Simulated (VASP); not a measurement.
## BAs: stress against strain

BAs (zinc blende, F-43m, 13.631 Å³/atom and stress up to 0.01 GPa in the relaxed cell, cube axes along x, y and z) under a strain ε along a cube axis (axis z), the other axes held. PBEsol in VASP (plane waves, PAW), 600 eV, 12×12×12 Γ-centred mesh, Gaussian smearing 0.05 eV; ions are relaxed, or left where forces stay under 0.02 eV/Å, within the symmetry of each cell. Stress is positive for a compressed cell.

Here s stands for strain and y for stress zz.

| strain (%) | stress zz (GPa) |
|---|---|
| -3.00 | ? |
| -1.50 | 4.22 |
| -1.00 | 2.80 |
| -0.50 | 1.39 |
| 0.00 | 0.00 |
| 0.50 | -1.38 |
| 1.00 | -2.73 |
| 1.50 | -4.08 |

Taking a straight line for y over the 7 complete rows: Means: s 0, y 0.031. About the means, the sum of products is -19.365 and the sum of squares of s is 7.0000; the slope is their ratio. Least squares gives y = 0.031 - 2.7664·s. Residuals (row less fit): 0.039, 0.003, -0.024, -0.031, -0.028, 0.005, 0.039; standard error 0.033 (degrees of freedom: 5). The slope gives the elastic constant C11 = 277 ± 1 GPa (± standard error of the fit, which holds the terms cut off).

Question: Estimate the missing y (s = -3.00); what did the run itself give?

Answer: y = 0.031 - 2.7664 × (-3.0) = 8.330 GPa. The calculation gives 8.59 GPa, 0.260 GPa above the prediction (2.1 % of the range of y in the table). The row lies outside the fitted rows, so this is an extrapolation. From the scatter of the fitted rows alone, a prediction at this place has a standard error of 0.051 GPa, so the miss is 5.1 times that.

A polynomial of degree 2 through the 12 other runs of the series gives 8.59 there, so most of the miss is curvature that the fit leaves out. Rows are the converged runs of the series near zero and its far end, less any whose ions stayed unrelaxed beside relaxed ones; series whose fitted rows scatter by over a few per cent of the range, as at a crossing or softening among them, aren't shown in this form. Most that stay on the fit to the last digits aren't either.
